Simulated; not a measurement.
## A self-consistent single point of InH (P6_3mc, 4 atoms in the cell) with the unnamed code

Computed with PBEsol, PAW files made with PBE (plane waves; the unnamed code).

Input:

Unnamed-code input:
```yaml
# InH
crystal:
  lattice:
    - [3.430860, 0.000000, 0.000000]
    - [-1.715430, 2.971212, 0.000000]
    - [0.000000, 0.000000, 6.744510]
  atoms:
    - { symbol: In, position: [0.333333, 0.666667, 0.343580] }
    - { symbol: In, position: [0.666667, 0.333333, 0.843580] }
    - { symbol: H, position: [0.333333, 0.666667, 0.031420] }
    - { symbol: H, position: [0.666667, 0.333333, 0.531420] }
kpoints:
  mp_grid:
    grid: [8, 8, 4]
hamiltonian:
  xc: pbesol
  pseudopotentials:
    paw: { folder: ./paw }
    kind: paw
scf:
  occupations:
    method: gaussian
    width: 0.136
output:
  forces: true
  eigenvalues: true
  stress: true
```

Log, with long lists cut:

```
WARN the atoms were moved onto the symmetric positions of the space group found under crystal.symmetry.tolerance 1.0e-5 (fractional …
WARN basis.ecutwfc = 420 eV, the default
WARN dft: RAYON_NUM_THREADS=1 ignored (pool sized by the plan → 1); use --threads N
Pseudopotentials: kind: paw
Pseudopotential: In, paw, valence charge 13
Pseudopotential: H, paw, valence charge 1
Crystal: 4 atoms, lattice volume = 68.752 Å³
Basis set: ecut = 420 eV, 1343 PW (Γ), exchange–correlation on 48×48×96 points (8 copies of the dense FFT grid, shifted against one another)
Bands: 18, of which v1, the nominal top of the filled ones, is band 14 counted from 1 (13 counted from 0)
Symmetry: 12 space group operations
Space group: P63mc (ITA 186), of the structure as read, at distance tolerance 4.1e-5 Å
k-points: 30 of 256 (time reversal used)
PAW frozen core: In, regenerated for the run's functional, and the local potential with it
Initial density: superposition of atomic densities (chi_scale 0.1, normalization cell, long waves kept (reshape's long-wave potential 0.00 eV rms))
Initial wavefunctions: pseudopotential atomic-orbital guess
Eigensolver: davidson
Functional: x = pbesol(κ = 0.804, μ = 0.12345679012345678), c = pbesol(β = 0.046)
SCF iter   1: F=—  HF=-11080.878705 eV  |F-HF|=—  |Δ(HF+E_count)|=         —  Δρ=3.18e-2  dr2=1.02e0  ethr=3.10e-3  ⟨swp⟩=5.8  Hψ=2730  notcnv=0
all-band conjugate gradients solve this SCF's bands
preconditioner: auto → Kerker (q_TF=auto, 2.349 Å⁻¹)
SCF iter   2: F=—  HF=-11080.591846 eV  |F-HF|=—  |Δ(HF+E_count)|=   2.87e-1  Δρ=1.59e-2  dr2=2.85e-1  ethr=3.10e-3  ⟨swp⟩=2.0  Hψ=892  notcnv=0  defer=4
SCF iter   3: F=—  HF=-11080.502015 eV  |F-HF|=—  |Δ(HF+E_count)|=   8.98e-2  Δρ=3.80e-3  dr2=7.07e-3  ethr=1.02e-3  ⟨swp⟩=2.0  Hψ=757  notcnv=0  defer=4
SCF iter   4: F=—  HF=-11080.502759 eV  |F-HF|=—  |Δ(HF+E_count)|=   7.44e-4  Δρ=1.17e-3  dr2=6.36e-4  ethr=2.53e-5  ⟨swp⟩=2.1  Hψ=1007  notcnv=0  defer=4
SCF iter   5: F=—  HF=-11080.502872 eV  |F-HF|=—  |Δ(HF+E_count)|=   1.13e-4  Δρ=1.59e-4  dr2=1.98e-5  ethr=2.27e-6  ⟨swp⟩=2.1  Hψ=675  notcnv=0  defer=4
SCF iter   6: F=—  HF=-11080.502866 eV  |F-HF|=—  |Δ(HF+E_count)|=   6.24e-6  Δρ=4.50e-5  dr2=2.01e-6  ethr=7.08e-8  ⟨swp⟩=2.8  Hψ=950  notcnv=0  defer=4
SCF iter   7: F=-11080.502866 eV  HF=-11080.502866 eV  |F-HF|=1.55e-8  |Δ(HF+E_count)|=   2.08e-7  Δρ=1.00e-5  dr2=8.67e-8  ethr=3.57e-10  ⟨swp⟩=4.7  Hψ=2807  notcnv=0
SCF 1 converged in 7 iterations: F = -11080.502866 eV  dr2 = 8.67e-8
SCF converged after 7 iterations
Free energy (F): -11080.502866 eV
Harris-Foulkes:  -11080.502866 eV  (|F-HF|=1.55e-8)
Internal energy: -11080.477643 eV  (E = F + TS)
E sigma→0 (E₀):  -11080.490254 eV
Entropy (-TS):   -0.025223 eV (-6.306 meV/atom)
Fermi energy:    7.463775 eV
--- Per-component energies (eV) ---
  E_band       = -113.306189
  E_kinetic    = 455.982263
  E_local      = -2313.563206  (includes V_loc(G=0)·N_el)
  E_nonlocal   = 657.339472
  E_hartree    = 917.093762
  E_xc         = -300.879672
  E_vxc        = -201.559738  (∫ρ·V_xc dr)
  E_paw        = -8270.592092  (= ΣΔE_a)
  E_vpaw       = -545.691263  (= ΣTr[D̂ρ^β])
  E_aug_tail   = -0.001261  (compensation charges beyond the density's cutoff)
  E_ewald      = -2226.328715
  E_core_change = 0.471807  (= ΣΔE_core)
  E_smearing   = -0.025223  (= −TS)
  E_closure    = 0.000000  (closes the sum)
  Σ components = -11080.502866   (vs F -11080.502866, Δ=0.00e0)
--- Forces (eV/Å), atoms counted from 1 ---
  atom   1  In     0.00000000     0.00000000    -0.02911119
  atom   2  In     0.00000000    -0.00000000    -0.02911119
  atom   3  H      0.00000000     0.00000000     0.02910795
  atom   4  H     -0.00000000    -0.00000000     0.02910795
  max |Σ_I F_I| component: 6.49e-6 eV/Å
--- Stress (GPa, compression-positive) ---
       -2.549112      -0.000000       0.000000
       -0.000000      -2.549112       0.000000
        0.000000      -0.000000      -2.874958
  P = ⅓ Tr σ = -2.6577 GPa (-26.577 kbar)
  The stress holds the Pulay correction. Without it, at fixed plane waves, as pw.x and ABINIT print it: P = -2.7084 GPa
--- Band table (eV; the first three rows and the last of 30) ---
  k-point 0: bands = ["-7.1182", "-7.1063", "-7.0557", "-7.0557", "-7.0504", "-7.0504", "-6.9102", "-6.9102", "-6.8697", "-6.8697", "-2.1130", "0.7140", "2.2054", "9.7774", "12.4519", "13.4628", "15.2764", "15.2764"]
  k-point 1: bands = ["-7.1153", "-7.1070", "-7.0555", "-7.0555", "-7.0517", "-7.0517", "-6.9036", "-6.9036", "-6.8751", "-6.8751", "-1.9022", "-0.2372", "3.5691", "8.2257", "13.0207", "13.4371", "15.4501", "15.4501"]
  k-point 2: bands = ["-7.1100", "-7.1100", "-7.0542", "-7.0542", "-7.0542", "-7.0542", "-6.8888", "-6.8888", "-6.8888", "-6.8888", "-1.2686", "-1.2686", "5.7983", "5.7983", "13.3399", "13.3399", "15.9140", "15.9140"]
  k-point 29: bands = ["-7.0824", "-7.0824", "-7.0164", "-7.0164", "-6.9731", "-6.9731", "-6.9081", "-6.9081", "-6.8846", "-6.8846", "2.5899", "2.5899", "5.0238", "5.0238", "7.4989", "7.4989", "10.7772", "10.7772"]
```

The run converged in 7 iterations.

The starting cell comes from a database of computed structures (which also holds hypothetical and non-ambient phases and stackings), without a prior relaxation at this level. The unnamed code's pressure includes its estimate of the finite-basis (Pulay) stress.
